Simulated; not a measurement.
The reference is TiS2 in the CdI2 type structure (space group P-3m1, No. 164; a = 3.361 Å, c = 5.522 Å; layered, stacked along the Cartesian z axis).

(Cell as relaxed with PBE-D3(BJ).)

Levels (PAW): PBE-D3(BJ) (420 eV, without spin-orbit coupling); r2SCAN+rVV10 (500 eV, without spin-orbit coupling).

Each level relaxes its own structure.

```json
[
 {"base": "volume per atom", "PBE-D3(BJ)": "18.00 Å³", "r2SCAN+rVV10": "19.27 Å³"},
 {"base": "lattice parameter a", "PBE-D3(BJ)": "3.361 Å", "r2SCAN+rVV10": "3.410 Å"},
 {"base": "band gap", "PBE-D3(BJ)": "zero", "r2SCAN+rVV10": "0.13 eV"}
]
```

It is then changed as follows: Sn takes the place of Ti on all its sites, then cell and atoms are relaxed.

| quantity | PBE-D3(BJ) | r2SCAN+rVV10 |
|---|---|---|
| band gap | 1.27 eV | 1.76 eV |
| gap character | indirect, K–Γ (87 % along) → k = (0, 0.400, 1/3) in the run's primitive reciprocal basis | indirect, Γ → L–M (33 % along) |
| c/a ratio | 1.582 | 1.630 |
| lattice parameter a | 3.669 Å | 3.661 Å |

PBE-D3(BJ)'s band gap lies 0.49 eV below r2SCAN+rVV10's; both find an indirect gap, but place the band edges at different k-points; PBE-D3(BJ)'s c/a ratio lies 0.0474 below r2SCAN+rVV10's; PBE-D3(BJ)'s lattice parameter a lies 0.0087 Å above r2SCAN+rVV10's (0.2 %). Neither level is exact; r2SCAN+rVV10 is the comparison here, not a measurement.

No phonon test of stability was made. The final runs are not spin-polarised. A zero or small gap of TiS2 can be the functional's error rather than a property of the material.
